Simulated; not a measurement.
We consider SiF₄ (I-43m, No. 217), described by LDA (PAW).

Numerical settings: plane-wave cutoff 520 eV, 10×10×10 k mesh, Fermi–Dirac smearing 0.01 eV, scalar-relativistic PAW data made under PBE.

The cell has the measured lattice parameters. Conventional cell: a = 5.4586 Å, b = 5.4586 Å, c = 5.4586 Å, α = 90.00°, β = 90.00°, γ = 90.00°.

```yaml
crystal:
  lattice:
    - [-2.72929, 2.72929, 2.72929]
    - [2.72929, -2.72929, 2.72929]
    - [2.72929, 2.72929, -2.72929]
  atoms:
    - { symbol: Si, position: [0.00000, 0.00000, 0.00000] }
    - { symbol: F, position: [0.67000, 0.67000, 0.67000] }
    - { symbol: F, position: [0.00000, 0.00000, 0.33000] }
    - { symbol: F, position: [0.00000, 0.33000, 0.00000] }
    - { symbol: F, position: [0.33000, 0.00000, 0.00000] }
```

**Question.** List the 17 lowest band energies at Γ above −25 eV (eV, relative to the valence band maximum), grouping those that round alike.

**Answer.** At Γ: -21.14, -19.98 (×3), -4.66, -3.34 (×3), -1.14 (×2), -0.89 (×3), -0.56 (×3), 7.70.

Note: cell and atoms aren't relaxed at this level (pressure -1.1 GPa).

The program is a code for electronic structure.
